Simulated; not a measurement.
Base system: MgTe in the zinc blende structure (space group F-43m, No. 216; a = 6.368 Å). Axes: x, y, z lie along the cube axes.

All numbers come from LDA (PAW; 420 eV plane waves; without spin-orbit coupling).

Before the change:

| Item | Result |
|---|---|
| Valence-band top at Γ | 0.00, 0.00, 0.00 eV |
| Band gap | 2.38 eV |

Perturbation: biaxial strain +2.50 %, plane normal [001], relaxed out of plane (Cartesian); in-plane vectors clamped, the third vector and the atoms free.

Predict the new valence-band top at Γ.

The valence-band top at Γ (three highest levels, from the VBM) goes from 0.00, 0.00, 0.00 eV to 0.00, -0.15, -0.15 eV.

Predict the new hole mass.

The hole mass amounts to 0.19 mₑ out of plane, 0.81 mₑ in plane (at Γ).

Estimate the effect on the band gap.

The band gap decreases by 0.17 eV (2.38 eV → 2.21 eV).

Spin-orbit coupling, missing from the scalar runs, can matter with Te. Effective masses come from finite differences of ±0.01 Å⁻¹. Whether these cells are dynamically stable was not tested.
